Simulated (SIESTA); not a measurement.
Checking a run of SIESTA on Te₂Mo (P6_3/mmc, 6 atoms in the cell). The aim is a self-consistent single point with DFT, GGA PBEsol, numerical atomic orbitals TZP, PseudoDojo PBEsol standard norm-conserving potentials (rewritten from UPF to PSML).

Cell that was meant: a = 3.5200 Å, b = 3.5200 Å, c = 14.4603 Å, α = 90.00°, β = 90.00°, γ = 120.00°.

Part of the input:

```
XC.functional                GGA
XC.authors                   PBEsol
PAO.BasisSize                TZP
PAO.EnergyShift              0.1 Ry
MeshCutoff                   300 Ry
%block kgrid.MonkhorstPack
    9   0   0  0.0
```

Output, abridged:

```
reinit: Reading from file input.fdf

reinit: System Name: Te2Mo
reinit: System Label: Te2Mo

   [... lines left out ...]
       -1.760005    3.048417    0.000000
        0.000000    0.000000   14.460288

outcell: Cell vector modules (Ang)   :    3.520010    3.520009   14.460288
outcell: Cell angles (23,13,12) (deg):     90.0000     90.0000    120.0000
outcell: Cell volume (Ang**3)        :    155.1655
new_DM -- step:     1
Initializing Density Matrix...

Attempting to read DM from file... Failed...
DM filled with atomic data:

InitMesh: MESH = 32 x 32 x 160 = 163840
InitMesh: Mesh cutoff (required, used) =   300.000   304.546 Ry

stepf: Fermi-Dirac step function
        iscf     Eharris(eV)        E_KS(eV)     FreeEng(eV)     dDmax    Ef(eV) dHmax(eV)
   scf:    1   -14981.679198   -15064.399428   -15064.399428  1.116187  5.921318 42.534560
   scf:    2   -15142.882226   -15139.193935   -15139.193935  0.575361  2.366853  7.550872
   scf:    3   -15146.472468   -15143.334628   -15143.334628  0.107386  2.568901  5.135811
   scf:    4   -15145.696493   -15145.665832   -15145.665832  0.178418  1.648685  2.946733
   scf:    5   -15118.818801   -15137.982466   -15137.982466  0.179892  2.186784 11.921426
   [... 9 lines left out ...]
   scf:   15   -15146.360099   -15146.360099   -15146.360099  0.000021  1.716944  0.000415
   scf:   16   -15146.360099   -15146.360099   -15146.360099  0.000012  1.716901  0.000350
   scf:   17   -15146.360099   -15146.360099   -15146.360099  0.000011  1.716851  0.000235
   scf:   18   -15146.360099   -15146.360099   -15146.360099  0.000009  1.716823  0.000206
SCF Convergence by DM+H criterion
max |DM_out - DM_in|         :     0.0000091391
max |H_out - H_in|      (eV) :     0.0002055833
SCF cycle converged after 18 iterations

Using DM_out to compute the final energy and forces

siesta: E_KS(eV) =           -15146.3601

siesta: E_KS - E_eggbox =    -15146.3601

siesta: Atomic forces (eV/Ang):
     1    0.000150   -0.000090    1.759187
     2   -0.000150    0.000090   -1.759187
     3   -0.000151    0.000090    1.759204
     4    0.000150   -0.000090   -1.759204
     5    0.000283   -0.000169   -0.000017
     6   -0.000283    0.000169    0.000017
   Tot   -0.000000   -0.000000    0.000000
   Max    1.759204
   Res    0.829293    sqrt( Sum f_i^2 / 3N )
   Max    1.759204    constrained

   [... lines left out ...]
siesta: FreeEng =    -15146.360099
   [... lines left out ...]
siesta:     0.000289    0.259450    0.000000
siesta:    -0.000000    0.000000    0.169497

siesta: Cell volume =        155.165518 Ang**3

siesta: Pressure (static):
siesta:                Solid            Molecule  Units
siesta:          -0.00249798         -0.00220707  Ry/Bohr**3
siesta:          -0.22935424         -0.20264368  eV/Ang**3
siesta:        -367.46600683       -324.67096467  kBar
```

Is anything amiss in this input, and did it matter?

The run is not sound. The fault is an energy shift that confines the orbitals too tightly. A large shift gives short orbitals and a poorer basis. To fix it, use a small shift. The run converged in 18 iterations without an error; against the sound input the free energy rises by 9.99 eV/atom, the pressure goes from 1.37 to -36.75 GPa, the largest force goes from 0.811 to 1.759 eV/Å and the gap on the mesh goes from 0.944 to 0.979 eV.

The sound input it was made from differs as follows (other fixes are possible):
```diff
-PAO.EnergyShift              0.1 Ry
+PAO.EnergyShift              0.01 Ry
```

With that input, the run converged in 19 iterations: free energy E − TS -15206.3057 eV; top of the valence band (on the code's own zero) -3.87 eV; gap on the k-point mesh 0.94 eV; pressure 1.37 GPa; largest force (vector length) 0.811 eV/Å (DFT, GGA PBEsol, numerical atomic orbitals TZP, PseudoDojo PBEsol standard norm-conserving potentials (rewritten from UPF to PSML)).

On the sound input: the starting cell comes from a database of computed structures (which also holds hypothetical and non-ambient phases and stackings), without a prior relaxation at this level. Its lattice was rescaled by a random factor within 2.5 % of one. Spin-orbit coupling is off. Values carry the incompleteness of an atom-centred basis.
